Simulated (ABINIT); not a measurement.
**A self-consistent single point of Ta (Im-3m, 1 atom in the cell) with ABINIT**

Level of theory: PBE, norm-conserving pseudopotentials (PseudoDojo nc-sr-05 PBE standard) (plane waves; ABINIT).

The input file:

```
# Ta, PseudoDojo nc-sr-05 PBE standard
pp_dirpath "./"
pseudos "Ta.upf"
acell 5.4980056062 5.4980056062 5.4980056062
rprim
        -0.5773502692    0.5773502692    0.5773502692
         0.5773502692   -0.5773502692    0.5773502692
         0.5773502692    0.5773502692   -0.5773502692
natom 1
ntypat 1
znucl 73
typat 1
xcart    0.0000000000    0.0000000000    0.0000000000
ecut 58 Ry
ixc 11
occopt 6
tsmear 0.272 eV
nband 12
kptopt 1
ngkpt 9 9 9
nshiftk 1
shiftk 0 0 0
nstep 80
tolvrs 1.0e-10
prtwf 0
prtden 0
```

Log, with long lists cut:

```
 Symmetries : space group Im -3 m (#229); Bravais cI (body-center cubic)

 -outvars: echo values of preprocessed input variables --------
            acell      5.4980056062E+00  5.4980056062E+00  5.4980056062E+00 Bohr
             ecut      2.90000000E+01 Hartree
              ixc          11
         kptrlatt        9    0    0      0    9    0      0    0    9
          kptrlen      4.94820505E+01
            natom           1
            nband          12
            ngfft          30      30      30
             nkpt          35
            nstep          80
             nsym          48
           ntypat           1
           occopt           6
            rprim     -5.7735026920E-01  5.7735026920E-01  5.7735026920E-01
                       5.7735026920E-01 -5.7735026920E-01  5.7735026920E-01
                       5.7735026920E-01  5.7735026920E-01 -5.7735026920E-01
          spgroup         229
           tolvrs      1.00000000E-10
           tsmear      9.99581651E-03 Hartree
            typat      1
            znucl       73.00000

== DATASET  1 ==================================================================

 Exchange-correlation functional for the present dataset will be:
  GGA: Perdew-Burke-Ernzerhof functional - ixc=11
 Citation for XC functional:
  J.P.Perdew, K.Burke, M.Ernzerhof, PRL 77, 3865 (1996)

 Real(R)+Recip(G) space primitive vectors, cartesian coordinates (Bohr,Bohr^-1):
 R(1)= -3.1742750  3.1742750  3.1742750  G(1)=  0.0000000  0.1575163  0.1575163
 R(2)=  3.1742750 -3.1742750  3.1742750  G(2)=  0.1575163  0.0000000  0.1575163
 R(3)=  3.1742750  3.1742750 -3.1742750  G(3)=  0.1575163  0.1575163  0.0000000
 Unit cell volume ucvol=  1.2793626E+02 bohr^3
 Angles (23,13,12)=  1.09471221E+02  1.09471221E+02  1.09471221E+02 degrees

 getcut: wavevector=  0.0000  0.0000  0.0000  ngfft=  30  30  30
         ecut(hartree)=     29.000   => boxcut(ratio)=   2.25088

12 -101130 3 -1 1450                          pspcod,pspxc,lmax,lloc,mmax
     nproj     2     2     2     2

   2.81919944E+02                                ecore*ucvol(ha*bohr**3)

_setup2: Arith. and geom. avg. npw (full set) are     953.741     953.724

--- !BeginCycle
solver: {iscf: 7, nstep: 80, nline: 4, wfoptalg: 0, }
tolerances: {tolvrs: 1.00E-10, }
...

     iter   Etot(hartree)      deltaE(h)  residm     vres2
 ETOT  1  -65.082100571663    -6.508E+01 1.179E-01 2.074E+01
 ETOT  2  -65.102388087326    -2.029E-02 5.432E-02 1.417E+00
 ETOT  3  -65.102683503589    -2.954E-04 2.431E-03 7.347E-04
 ETOT  4  -65.102683681030    -1.774E-07 1.778E-03 7.985E-06
 ETOT  5  -65.102683682440    -1.410E-09 3.134E-04 1.252E-07
 ETOT  6  -65.102683682463    -2.296E-11 2.848E-04 2.331E-10
 ETOT  7  -65.102683682464    -7.248E-13 5.355E-05 1.053E-12

 At SCF step    7       vres2   =  1.05E-12 < tolvrs=  1.00E-10 =>converged.

 Cartesian components of stress tensor (hartree/bohr^3)
  sigma(1 1)=  2.02132224E-04  sigma(3 2)=  0.00000000E+00
  sigma(2 2)=  2.02132224E-04  sigma(3 1)=  0.00000000E+00
  sigma(3 3)=  2.02132224E-04  sigma(2 1)=  0.00000000E+00

 ----iterations are completed or convergence reached----

 reduced coordinates (array xred) for    1 atoms
       0.000000000000      0.000000000000      0.000000000000
 cartesian forces (eV/Angstrom) at end:
    1     -0.00000000000000    -0.00000000000000    -0.00000000000000
 frms,max,avg= 0.0000000E+00 0.0000000E+00   0.000E+00  0.000E+00  0.000E+00 e/A
 length scales=  5.498005606200  5.498005606200  5.498005606200 bohr
              =  2.909419259501  2.909419259501  2.909419259501 angstroms
 Fermi (or HOMO) energy (hartree) =   0.47123   Average Vxc (hartree)=  -0.47098
 Eigenvalues (hartree) for nkpt=  35  k points:
 kpt#   1, nband= 12, wtk=  0.00137, kpt=  0.0000  0.0000  0.0000 (reduced coord)
  -2.00311   -0.75262   -0.75262   -0.75262    0.18658    0.49668    0.49668    0.49668
   0.61057    0.61057    0.99889    0.99889
      occupation numbers for kpt#   1
   2.00000    2.00000    2.00000    2.00000    2.00000   -0.00188   -0.00188   -0.00188
   0.00000    0.00000    0.00000    0.00000
 prteigrs : prtvol=0 or 1, do not print more k-points.

--- !EnergyTerms
comment             : Components of total free energy in Hartree
kinetic             :  1.70694855687732E+01
hartree             :  7.62066663015246E+00
xc                  : -1.47774893513449E+01
Ewald energy        : -4.84386552607563E+01
psp_core            :  2.20359691695892E+00
local_psp           : -3.34246758967175E+01
non_local_psp       :  4.64484899943670E+00
internal            : -6.51022223934974E+01
'-kT*entropy'       : -4.61288966293273E-04
total_energy        : -6.51026836824637E+01
total_energy_eV     : -1.77153411599968E+03
band_energy         : -6.62922756335451E+00
...

-Cartesian components of stress tensor (GPa)         [Pressure= -5.9469E+00 GPa]
- sigma(1 1)=  5.94693435E+00  sigma(3 2)=  0.00000000E+00
- sigma(2 2)=  5.94693435E+00  sigma(3 1)=  0.00000000E+00
- sigma(3 3)=  5.94693435E+00  sigma(2 1)=  0.00000000E+00

 Calculation completed.
```

The run converged in 7 iterations.

The starting cell comes from a database of computed structures (which also holds hypothetical and non-ambient phases and stackings), without a prior relaxation at this level. Its lattice was rescaled by a random factor within 2.5 % of one. Spin polarisation is off. With a pressure of about -6 GPa the cell is away from its equilibrium volume at this level.
